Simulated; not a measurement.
Unnamed-code run on KLaS2 (R3m, 4 atoms in the cell): self-consistent single point.

Method: LDA (PW92), default PAW files made with PBE (plane waves; the unnamed code).

The change in words: 1 x 1 x 1 supercell, one S atom moved by 0.02 angstrom along z. Reference geometry:
```
KLaS2
1.0
    2.13922     1.23508     7.27939
   -2.13922     1.23508     7.27939
    0.00000    -2.47016     7.27939
K La S
1 1 2
Direct
  0.50000   0.50000   0.50000
  0.00000   0.00000   0.00000
  0.73673   0.73673   0.73673
  0.26327   0.26327   0.26327
```

Reference input (self-consistent single point, DFT, LDA (PW92), plane waves, default PAW files made with PBE): basis.ecutwfc = 420 eV; kpoints.mp_grid.grid = 7 7 7; hamiltonian.xc = lda; hamiltonian.pseudopotentials = {kind: paw} (the program's default PAW files); scf.occupations.method = fermi_dirac; scf.occupations.width = 0.02 eV. This run's input differs from it in these lines:

Unnamed-code input:
```diff
@@ -10,3 +10,3 @@
     - { symbol: S, position_ang: [0.00000000, 0.00000000, 16.08875426] }
-    - { symbol: S, position_ang: [-0.00000000, -0.00000000, 5.74942474] }
+    - { symbol: S, position_ang: [-0.00000000, 0.00000000, 5.76942851] }
 basis:
```

Output (repeated stretches shortened):

```
SCF iter   1: F=—  HF=-9319.195480 eV  |F-HF|=—  |Δ(HF+E_count)|=         —  Δρ=6.08e-3  dr2=5.70e-2  ethr=1.77e-3  ⟨swp⟩=5.7  Hψ=4333  notcnv=0
all-band conjugate gradients solve this SCF's bands
preconditioner: auto → Resta (q_TF=auto, 2.203 Å⁻¹)
SCF iter   2: F=—  HF=-9319.182060 eV  |F-HF|=—  |Δ(HF+E_count)|=   1.34e-2  Δρ=2.70e-3  dr2=6.54e-3  ethr=1.78e-4  ⟨swp⟩=3.1  Hψ=1874  notcnv=0
SCF iter   3: F=—  HF=-9319.180574 eV  |F-HF|=—  |Δ(HF+E_count)|=   1.49e-3  Δρ=1.15e-3  dr2=1.40e-3  ethr=2.04e-5  ⟨swp⟩=2.3  Hψ=1712  notcnv=0
SCF iter   4: F=—  HF=-9319.180294 eV  |F-HF|=—  |Δ(HF+E_count)|=   2.79e-4  Δρ=1.34e-4  dr2=2.22e-5  ethr=4.39e-6  ⟨swp⟩=2.4  Hψ=1195  notcnv=0
SCF iter   5: F=—  HF=-9319.180306 eV  |F-HF|=—  |Δ(HF+E_count)|=   1.17e-5  Δρ=3.76e-5  dr2=1.81e-6  ethr=6.93e-8  ⟨swp⟩=2.0  Hψ=1191  notcnv=0
SCF iter   6: F=-9319.180307 eV  HF=-9319.180307 eV  |F-HF|=1.51e-8  |Δ(HF+E_count)|=   1.17e-6  Δρ=6.25e-6  dr2=7.23e-8  ethr=3.13e-10  ⟨swp⟩=4.2  Hψ=4427  notcnv=0
SCF 1 converged in 6 iterations: F = -9319.180307 eV  dr2 = 7.23e-8
Free energy (F): -9319.180307 eV
Internal energy: -9319.180307 eV  (E = F + TS)
E sigma→0 (E₀):  -9319.180307 eV
Fermi energy:    6.154996 eV
--- Forces (eV/Å), atoms counted from 1 ---
  atom   1  K     -0.00000000     0.00000000     0.00074495
  atom   2  La     0.00000000     0.00000000     0.06584940
  atom   3  S      0.00000000    -0.00000000    -0.16337055
  atom   4  S      0.00000000     0.00000000     0.09678254
--- Stress (GPa, compression-positive) ---
       -2.754773       0.000000       0.000000
        0.000000      -2.754773       0.000000
        0.000000       0.000000      -2.536600
  P = ⅓ Tr σ = -2.6820 GPa (-26.820 kbar)
  The stress holds the Pulay correction. Without it, at fixed plane waves, as pw.x and ABINIT print it: P = -2.6878 GPa
```

The run converged in 6 iterations. Against the reference run the free energy is nearly the same (within 1 meV/atom), the pressure goes from -2.82 to -2.68 GPa, the largest force goes from 0.192 to 0.163 eV/Å and the gap on the mesh goes from 2.524 to 2.540 eV.

The starting cell comes from a database of computed structures (which also holds hypothetical and non-ambient phases and stackings), without a prior relaxation at this level. Its lattice was rescaled by up to half a per cent. For this run, on top of that: 1 x 1 x 1 supercell, one S atom moved by 0.02 angstrom along z. The unnamed code's pressure includes its estimate of the finite-basis (Pulay) stress.
